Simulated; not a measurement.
System: interstitial O in Li2ZrO3 (C2/c) (charge state -2). Method: PBE, PAW (plane waves to 420 eV).

96-site cell at the relaxed PBE lattice, the Γ point alone, smearing 0.01 eV, spin-restricted, no finite-size correction. Energies are static. The charge state is imposed; whether it is stable for some Fermi level was not computed. Sites that were not tried may lie lower. The start lies 0.12 eV above the lowest site run (PBE).

Barriers: single points on a 2×2×2 k-point mesh shifted by half a step at the bands' geometries.

The step: a concerted move, in which O travels most; the atom moves 1.78 Å along (-0.32, 0.01, -0.27) of the unit cell; the moving atom starts with neighbours Li at 1.90, Li at 1.92; O at 2.37, O at 2.46; Zr at 2.13, Zr at 2.17, Zr at 2.43 Å and ends with Li at 1.82, Li at 1.93; O at 2.35; 2 Zr at 2.06 Å.

Task: Give the migration barrier of this step at the level PBE, PAW.

Result: 0.71 eV forward and 0.82 eV backward. At the saddle the moving atom has neighbours Li at 1.82, Li at 1.96, Li at 2.03; O at 2.34; Zr at 1.93 Å. The saddle point's order was not checked.
